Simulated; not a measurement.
Start of a relaxation of Ga(P,As) alloy cell Ga8As7P (zinc blende start), prepared with a machine-learned potential:

```xyz
64
Lattice="11.4364 0.0000 -0.0001 0.0000 11.4365 0.0000 -0.0001 0.0000 11.4364" Properties=species:S:1:pos:R:3 pbc="T T T"
Ga     5.7169     0.0004     0.0011
Ga     8.5804     2.8617     0.0025
Ga     8.6395     0.0559     2.9265
Ga    -0.0018    -0.0038     0.0024
Ga     2.8591     2.8606     0.0009
Ga     5.7221     5.7192     0.0050
Ga     8.5743     8.5796     0.0079
Ga     2.8527    -0.0080     2.8616
Ga     5.7231     2.8649     2.8613
Ga     8.6339     5.7757     2.9180
Ga     5.7224    -0.0083     5.7175
Ga     8.6373     2.8041     5.6542
Ga     8.5812    -0.0055     8.5730
Ga     0.0034     5.7138     0.0061
Ga     2.8548     8.5782     0.0032
Ga    -0.0589     2.8041     2.9237
Ga     2.9136     5.7727     2.9242
Ga     5.6625     8.5195     2.9215
Ga     0.0028     0.1134     5.7180
Ga     2.7920     2.8062     5.7793
Ga     5.6592     5.7728     5.6575
Ga     8.6376     8.5242     5.6609
Ga     2.7955     0.0587     8.5090
Ga     5.7156     2.8619     8.5740
Ga     8.5768     5.7131     8.5682
Ga    -0.0547     8.5239     2.9216
Ga    -0.0577     5.7719     5.6588
Ga     2.9151     8.5235     5.6551
Ga     0.0603     2.8016     8.5112
Ga     2.8573     5.7162     8.5732
Ga     5.7189     8.5797     8.5709
Ga     0.0009     8.5829     8.5694
As     7.1534     1.4297     1.4372
As    10.0077     4.2886     1.4410
P     10.0202     1.4277     4.3012
As     1.4246     1.4296     1.4358
As     4.2879     4.2927     1.4368
As     7.1483     7.1480     1.4415
As    10.0075    10.0075     1.4412
As     4.2838     1.4298     4.2934
As     7.1536     4.2939     4.2911
P     10.0072     7.1478     4.2889
As     7.1524     1.4295     7.1411
As    10.0130     4.2828     7.1365
As    10.0123     1.4297    10.0017
As     1.4288     7.1476     1.4412
As     4.2877    10.0025     1.4367
As     1.4244     4.2887     4.2912
P      4.2883     7.1476     4.2887
As     7.1535    10.0020     4.2864
P      1.4166     1.4275     7.1343
As     4.2827     4.2888     7.1412
As     7.1484     7.1478     7.1361
As    10.0134    10.0153     7.1335
As     4.2820     1.4292    10.0006
As     7.1484     4.2883    10.0061
As    10.0083     7.1478    10.0061
As     1.4216    10.0088     4.2975
As     1.4289     7.1477     7.1367
As     4.2826    10.0085     7.1419
As     1.4289     4.2838    10.0006
As     4.2870     7.1475    10.0058
As     7.1488    10.0073    10.0058
As     1.4291    10.0125    10.0005
```

Method: PBE (plane waves to 420 eV, PAW). Scalar-relativistic, without spin–orbit coupling. Its k-point mesh 2×2×2 shifted by 0.5, 0.5, 0.5, Fermi–Dirac width 0.01 eV.

Held fixed: nothing of the cell; free forces relaxed under 0.03 eV/Å.

**Question.** What does it relax into, and how much energy is released?

**Answer.** The energy falls by 0.167 eV, and the end has space group P1.

```xyz
64
Lattice="11.4275 0.0001 -0.0004 0.0001 11.4272 0.0000 -0.0004 0.0000 11.4275" Properties=species:S:1:pos:R:3 pbc="T T T"
Ga     5.7140    -0.0057     0.0054
Ga     8.5764     2.8625     0.0018
Ga     8.6123     0.0325     2.9026
Ga     0.0000    -0.0051     0.0052
Ga     2.8509     2.8625     0.0086
Ga     5.7200     5.7136     0.0077
Ga     8.5638     8.5770     0.0141
Ga     2.8487    -0.0077     2.8583
Ga     5.7165     2.8649     2.8620
Ga     8.6084     5.7521     2.8970
Ga     5.7195    -0.0075     5.7140
Ga     8.6077     2.8246     5.6748
Ga     8.5722    -0.0053     8.5629
Ga     0.0059     5.7011     0.0081
Ga     2.8519     8.5765     0.0014
Ga    -0.0342     2.8243     2.8985
Ga     2.8898     5.7424     2.9011
Ga     5.6812     8.5351     2.8958
Ga     0.0047     0.0679     5.7148
Ga     2.8087     2.8256     5.7532
Ga     5.6759     5.7421     5.6743
Ga     8.6130     8.5384     5.6728
Ga     2.8090     0.0346     8.5178
Ga     5.7169     2.8624     8.5589
Ga     8.5698     5.7016     8.5572
Ga    -0.0378     8.5382     2.9023
Ga    -0.0379     5.7493     5.6735
Ga     2.8897     8.5377     5.6747
Ga     0.0397     2.8223     8.5228
Ga     2.8510     5.7112     8.5631
Ga     5.7128     8.5765     8.5633
Ga     0.0064     8.5785     8.5575
As     7.1550     1.4270     1.4428
As     9.9997     4.2855     1.4543
P     10.0122     1.4286     4.2982
As     1.4160     1.4298     1.4424
As     4.2832     4.2963     1.4420
As     7.1434     7.1416     1.4539
As    10.0010     9.9991     1.4535
As     4.2728     1.4299     4.2972
As     7.1550     4.2966     4.2879
P     10.0000     7.1423     4.2861
As     7.1545     1.4299     7.1277
As    10.0119     4.2748     7.1175
As    10.0110     1.4300     9.9862
As     1.4274     7.1426     1.4534
As     4.2856     9.9876     1.4428
As     1.4173     4.2856     4.2961
P      4.2844     7.1419     4.2863
As     7.1540     9.9880     4.2846
P      1.4150     1.4287     7.1264
As     4.2737     4.2849     7.1262
As     7.1429     7.1427     7.1170
As    10.0096    10.0090     7.1161
As     4.2724     1.4267     9.9860
As     7.1425     4.2848     9.9981
As     9.9997     7.1426     9.9982
As     1.4161     9.9978     4.2982
As     1.4272     7.1414     7.1167
As     4.2713     9.9993     7.1289
As     1.4256     4.2736     9.9860
As     4.2841     7.1416     9.9979
As     7.1429     9.9992     9.9973
As     1.4286    10.0109     9.9868
```
